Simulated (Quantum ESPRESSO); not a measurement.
Quantum ESPRESSO run on Ba2SiS4 (Pnma, 28 atoms in the cell): self-consistent single point

Level of theory: LDA (PZ), GBRV 1.5 ultrasoft (LDA) pseudopotentials (plane waves; Quantum ESPRESSO).

Input:

```fortran
&CONTROL
  calculation = 'scf'
  prefix = 'scf'
  outdir = './work'
  pseudo_dir = './'
  verbosity = 'high'
  tprnfor = .true.
  tstress = .true.
/
&SYSTEM
  ibrav = 0
  nat = 28
  ntyp = 3
  ecutwfc = 40
  ecutrho = 200
  occupations = 'smearing'
  smearing = 'gaussian'
  degauss = 0.00147
/
&ELECTRONS
  conv_thr = 1.0d-9
/
ATOMIC_SPECIES
Ba   137.3270  ba_lda_v1.uspp.F.UPF
Si    28.0850  si_lda_v1.uspp.F.UPF
S     32.0600  s_lda_v1.4.uspp.F.UPF
CELL_PARAMETERS {angstrom}
   8.9836200000     0.0000000000     0.0000000000
   0.0000000000     6.8231500000     0.0000000000
   0.0000000000     0.0000000000    12.2551000000
ATOMIC_POSITIONS {angstrom}
Ba    4.3298353314    1.7057875000   10.1455070860
Ba    4.6537846686    5.1173625000    2.1095929140
Ba    0.1619746686    5.1173625000    4.0179570860
Ba    8.8216453314    1.7057875000    8.2371429140
Ba    1.1844004608    1.7057875000    1.0092074850
Ba    7.7992195392    5.1173625000   11.2458925150
Ba    3.3074095392    5.1173625000    7.1367574850
Ba    5.6762104608    1.7057875000    5.1183425150
Si    2.0717126082    1.7057875000    5.1937113800
Si    6.9119073918    5.1173625000    7.0613886200
Si    2.4200973918    5.1173625000   11.3212613800
Si    6.5635226082    1.7057875000    0.9338386200
S     7.3892071224    6.8019300035    1.8110586780
S     1.5944128776    0.0212199965   10.4440413220
S     6.0862228776    0.0212199965    7.9386086780
S     2.8973971224    6.8019300035    4.3164913220
S     2.8973971224    3.4327949965    4.3164913220
S     6.0862228776    3.3903550035    7.9386086780
S     1.5944128776    3.3903550035   10.4440413220
S     7.3892071224    3.4327949965    1.8110586780
S     0.0296459460    5.1173625000    7.2768332780
S     8.9539740540    1.7057875000    4.9782667220
S     4.4621640540    1.7057875000    1.1492832780
S     4.5214559460    5.1173625000   11.1058167220
S     6.1994164896    5.1173625000    5.0571895660
S     2.7842035104    1.7057875000    7.1979104340
S     7.2760135104    1.7057875000   11.1847395660
S     1.7076064896    5.1173625000    1.0703604340
K_POINTS {automatic}
2 2 2  0 0 0
```

Log, with long lists cut:

```
     Message from routine setup:
     using ibrav=0 with symmetry is DISCOURAGED, use correct ibrav instead
     G-vector sticks info
     --------------------
     sticks:   dense  smooth     PW     G-vecs:    dense   smooth      PW
     Sum        3479    2779    769               241987   173175   25317

     bravais-lattice index     =            0
     lattice parameter (alat)  =      16.9766  a.u.
     unit-cell volume          =    5069.3205 (a.u.)^3
     number of atoms/cell      =           28
     number of atomic types    =            3
     number of electrons       =       192.00
     number of Kohn-Sham states=          115
     kinetic-energy cutoff     =      40.0000  Ry
     charge density cutoff     =     200.0000  Ry
     scf convergence threshold =      1.0E-09
     mixing beta               =       0.7000
     number of iterations used =            8  plain     mixing
     Exchange-correlation=  SLA  PZ   NOGX NOGC
                           (   1   1   0   0   0   0   0)

     crystal axes: (cart. coord. in units of alat)
               a(1) = (   1.000000   0.000000   0.000000 )
               a(2) = (   0.000000   0.759510   0.000000 )
               a(3) = (   0.000000   0.000000   1.364161 )

     reciprocal axes: (cart. coord. in units 2 pi/alat)
               b(1) = (  1.000000  0.000000  0.000000 )
               b(2) = (  0.000000  1.316638  0.000000 )
               b(3) = (  0.000000  0.000000  0.733052 )

     ./ba_lda_v1.uspp.F.UPF
     Pseudo is Ultrasoft + core correction, Zval = 10.0
     Using radial grid of  907 points,  7 beta functions with:
     Q(r) pseudized with  6 coefficients,  rinner =    1.700   1.700   1.700
                                                       1.700   1.700   1.700
                                                       1.700

     ./si_lda_v1.uspp.F.UPF
     Pseudo is Ultrasoft + core correction, Zval =  4.0
   [... lines left out ...]
        26        S      tau(  26) = (  0.3099200  0.2500000  0.5873400  )
        27        S      tau(  27) = (  0.8099200  0.2500000  0.9126600  )
        28        S      tau(  28) = (  0.1900800  0.7500000  0.0873400  )

     number of k points=     8  Gaussian smearing, width (Ry)=  0.0015
                       cart. coord. in units 2pi/alat
        k(    1) = (   0.0000000   0.0000000   0.0000000), wk =   0.2500000
        k(    2) = (   0.0000000   0.0000000  -0.3665258), wk =   0.2500000
        k(    3) = (   0.0000000  -0.6583191   0.0000000), wk =   0.2500000
        k(    4) = (   0.0000000  -0.6583191  -0.3665258), wk =   0.2500000
        k(    5) = (  -0.5000000   0.0000000   0.0000000), wk =   0.2500000
        k(    6) = (  -0.5000000   0.0000000  -0.3665258), wk =   0.2500000
        k(    7) = (  -0.5000000  -0.6583191   0.0000000), wk =   0.2500000
        k(    8) = (  -0.5000000  -0.6583191  -0.3665258), wk =   0.2500000

     Dense  grid:   241987 G-vectors     FFT dimensions: (  80,  60, 108)

     Smooth grid:   173175 G-vectors     FFT dimensions: (  72,  54,  96)

     Initial potential from superposition of free atoms

     starting charge     191.8954, renormalised to     192.0000

     negative rho (up, down):  7.928E-01 0.000E+00
     Self-consistent Calculation

     iteration #  1     ecut=    40.00 Ry     beta= 0.70
     Davidson diagonalization with overlap

---- Real-time Memory Report at c_bands before calling an iterative solver
          1455 MiB given to the printing process from OS
           657 MiB allocation reported by mallinfo(arena+hblkhd)
------------------
     ethr =  1.00E-02,  avg # of iterations =  3.0

     Threshold (ethr) on eigenvalues was too large:
     Diagonalizing with lowered threshold

     Davidson diagonalization with overlap

---- Real-time Memory Report at c_bands before calling an iterative solver
          1995 MiB given to the printing process from OS
           686 MiB allocation reported by mallinfo(arena+hblkhd)
------------------
     ethr =  5.83E-04,  avg # of iterations =  2.6

     negative rho (up, down):  7.539E-01 0.000E+00

     total energy              =    -989.77633165 Ry
     estimated scf accuracy    <       1.10439873 Ry

     iteration #  2     ecut=    40.00 Ry     beta= 0.70
     Davidson diagonalization with overlap

   [... lines left out ...]
     estimated scf accuracy    <       0.01199112 Ry

   [... 9 blocks of this kind left out ...]

     iteration # 13     ecut=    40.00 Ry     beta= 0.70
     Davidson diagonalization with overlap

---- Real-time Memory Report at c_bands before calling an iterative solver
          2050 MiB given to the printing process from OS
           742 MiB allocation reported by mallinfo(arena+hblkhd)
------------------
     ethr =  6.92E-13,  avg # of iterations =  7.5

     negative rho (up, down):  7.325E-01 0.000E+00

     total energy              =    -990.15529337 Ry
     estimated scf accuracy    <          1.0E-09 Ry

     iteration # 14     ecut=    40.00 Ry     beta= 0.70
     Davidson diagonalization with overlap

---- Real-time Memory Report at c_bands before calling an iterative solver
          2050 MiB given to the printing process from OS
           742 MiB allocation reported by mallinfo(arena+hblkhd)
------------------
     ethr =  5.26E-13,  avg # of iterations =  2.0

     negative rho (up, down):  7.325E-01 0.000E+00
     End of self-consistent calculation

          k = 0.0000 0.0000 0.0000 ( 21625 PWs)   bands (ev):

   -21.0684 -21.0678 -21.0575 -21.0574 -20.6508 -20.6496 -20.6442 -20.6426
    -7.5102  -7.4620  -7.3927  -7.3242  -6.6569  -6.5837  -6.5685  -6.5565
    -6.4394  -6.4277  -6.4156  -6.3045  -6.2861  -6.2331  -6.1981  -6.1640
    -6.1448  -6.1069  -6.0512  -6.0099  -5.9873  -5.9673  -5.9535  -5.8723
    -5.8708  -5.8392  -5.7457  -5.6571  -5.3985  -5.3489  -5.3343  -5.2313
    -5.2205  -5.1341  -5.1137  -5.0492  -4.9547  -4.9055  -4.8955  -4.7163
    -0.5641  -0.2101  -0.1704  -0.1319   1.8124   1.9931   2.0470   2.0934
     2.2278   2.3371   2.3401   2.4172   2.4852   2.4938   2.5315   2.7008
     3.3144   3.7354   3.7909   3.7982   3.8269   3.8720   3.9846   4.0334
     4.0873   4.2505   4.3094   4.3923   4.4531   4.4867   4.5202   4.6517
     4.8250   4.9371   5.1252   5.1438   5.1838   5.2648   5.2952   5.3414
     5.3429   5.3878   5.4372   5.5011   5.6782   5.7266   5.7711   5.7794
     8.6706   8.7260   9.0336   9.2200   9.2426   9.2555   9.3113   9.3314
     9.4004   9.4085   9.4338   9.5325   9.6121   9.9378  10.1077  10.2217
    10.2385  10.3513  10.3925

     occupation numbers
     1.0000   1.0000   1.0000   1.0000   1.0000   1.0000   1.0000   1.0000
     1.0000   1.0000   1.0000   1.0000   1.0000   1.0000   1.0000   1.0000
     1.0000   1.0000   1.0000   1.0000   1.0000   1.0000   1.0000   1.0000
     1.0000   1.0000   1.0000   1.0000   1.0000   1.0000   1.0000   1.0000
     1.0000   1.0000   1.0000   1.0000   1.0000   1.0000   1.0000   1.0000
     1.0000   1.0000   1.0000   1.0000   1.0000   1.0000   1.0000   1.0000
     1.0000   1.0000   1.0000   1.0000   1.0000   1.0000   1.0000   1.0000
     1.0000   1.0000   1.0000   1.0000   1.0000   1.0000   1.0000   1.0000
     1.0000   1.0000   1.0000   1.0000   1.0000   1.0000   1.0000   1.0000
     1.0000   1.0000   1.0000   1.0000   1.0000   1.0000   1.0000   1.0000
     1.0000   1.0000   1.0000   1.0000   1.0000   1.0000   1.0000   1.0000
     1.0000   1.0000   1.0000   1.0000   1.0000   1.0000   1.0000   1.0000
   [... lines left out ...]
     the Fermi energy is     6.7464 ev
!    total energy              =    -990.15529337 Ry
   [... lines left out ...]

     negative rho (up, down):  7.325E-01 0.000E+00

     Forces acting on atoms (cartesian axes, Ry/au):

     atom    1 type  1   force =     0.00014399    0.00000000    0.00124978
     atom    2 type  1   force =    -0.00014399    0.00000000   -0.00124978
     atom    3 type  1   force =    -0.00014399    0.00000000    0.00124978
     atom    4 type  1   force =     0.00014399    0.00000000   -0.00124978
     atom    5 type  1   force =    -0.00209887    0.00000000   -0.00611422
     atom    6 type  1   force =     0.00209887    0.00000000    0.00611422
   [... 17 lines left out ...]
     atom   24 type  3   force =     0.00349907    0.00000000    0.00165505
     atom   25 type  3   force =    -0.00049928   -0.00000000   -0.00432140
     atom   26 type  3   force =     0.00049928   -0.00000000    0.00432140
     atom   27 type  3   force =     0.00049928   -0.00000000   -0.00432140
     atom   28 type  3   force =    -0.00049928    0.00000000    0.00432140

     Total force =     0.025034     Total SCF correction =     0.000009

     negative rho (up, down):  7.325E-01 0.000E+00
          total   stress  (Ry/bohr**3)                   (kbar)     P=      -31.59
  -0.00024006   0.00000000   0.00000000          -35.31        0.00        0.00
   0.00000000  -0.00019653   0.00000000            0.00      -28.91        0.00
   0.00000000   0.00000000  -0.00020756            0.00        0.00      -30.53

   JOB DONE.
```

The run converged in 14 iterations.

The starting cell comes from a database of computed structures (which also holds hypothetical and non-ambient phases and stackings), without a prior relaxation at this level. With a pressure of about -3 GPa the cell is away from its equilibrium volume at this level.

Cost on one core of a shared machine: roughly 20 min.
